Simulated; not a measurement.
MgS: Li interstitial (started 2.26 Å from the nearest host atom)

Base system: a 24-atom supercell of MgS in the rock salt structure (space group Fm-3m, No. 225; a = 5.2297 Å) at its relaxed geometry.

Now apply this change: a neutral Li interstitial (started 2.26 Å from the nearest host atom), atoms relaxed at fixed cell, starting from a slightly rattled geometry.

Level of theory: PBE, no spin-orbit coupling. Γ-centred 4×3×4 mesh, Fermi–Dirac width 0.01 eV.

```tsv
quantity	base	changed	shift
pressure	0.0 GPa	2.9 GPa	+2.9 GPa
gap of the supercell	2.76 eV	zero	–
total moment of the cell	–	0.0 μB	–
final site of the added atom	–	4 S at 2.25–2.28 Å (tetrahedral)	–
```

The magnetic state is the one reached from the starting moments; the real material's order can differ, and small cells can't hold many antiferromagnetic ones. The cell is small, so the values are those of an ordered compound at a high defect concentration; dilute-limit values will differ. The mesh was chosen for an insulator and is coarse for the gapless case. Starting moments died away, wholly or in part, for Li interstitial (started 2.26 Å from the nearest host atom); another magnetic solution may exist. The defect cell is spin-polarised and ends with 0.0 μB.
